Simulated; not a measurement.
Data:

```
CELL_PARAMETERS angstrom
      3.61278     0.00000     0.00000
      0.00000    10.01117     0.00000
      0.00000     0.00000     4.06079
ATOMIC_POSITIONS crystal
  Ge 0.25000 0.88516 0.11626
  Ge 0.75000 0.61484 0.61626
  Ge 0.75000 0.11484 0.88374
  Ge 0.25000 0.38516 0.38374
  S  0.25000 0.14554 0.49114
  S  0.75000 0.35446 0.99114
  S  0.75000 0.85446 0.50886
  S  0.25000 0.64554 0.00886
```

No spin polarisation.

All numbers come from PBEsol-D3(BJ), no spin-orbit coupling, earlier PAW set. Settings: 9×4×8 k-points, 0.05 eV Fermi–Dirac smearing.

Q: Predict the mean in-plane stress (in the Cartesian xy plane, with the cell relaxed along z) and space group.

A: 
- Mean in-plane stress (compression positive) = +0.8 GPa
- Space group = Pnma (No. 62)

The cells carry an imposed strain or load. No phonon test of stability was made. The cell was made from GeS in the GeS type structure (space group Pnma, No. 62; layered, stacked along the Cartesian y axis) by this change: biaxial strain −0.86 %, plane normal [001], relaxed out of plane.
